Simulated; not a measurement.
Defect: interstitial Cu in zinc-blende AlP, charge state +1. The step: one Cu atom jumps by itself; the atom moves 3.89 Å along (-0.50, -0.50, 0.00) of the unit cell; the moving atom starts with neighbours 6 Al at 2.81; 4 P at 2.41 Å and ends with 6 Al at 2.81; 4 P at 2.41 Å. DFT values are from the program (plane-wave PAW, 420 eV unless said) in a cell of 64 host sites, spin-restricted, static, with no finite-size correction. The charge state is imposed; whether it is stable for some Fermi level was not computed. Sites that were not tried may lie lower. For the PBE band: the program found a first-order saddle point.

```csv
Level,Forward barrier (eV),Cost of the band or of the saddle's single point
"PBE, a 2×2×2 k-point mesh shifted by half a step, band relaxed",0.60,around 2.6 core-hours (rough)
"PBE, a 3×3×3 k-point mesh shifted by half a step, same geometries",0.60,about 7 core-minutes (a rough figure)
"r2SCAN at 500 eV, a 2×2×2 k-point mesh shifted by half a step, same geometries",(withheld),roughly 4 core-minutes
```

### Question
Complete the blanks.

### Answer

- r2SCAN at 500 eV, a 2×2×2 k-point mesh shifted by half a step, same geometries, Forward barrier (eV): 0.66

The program is an electronic-structure code.
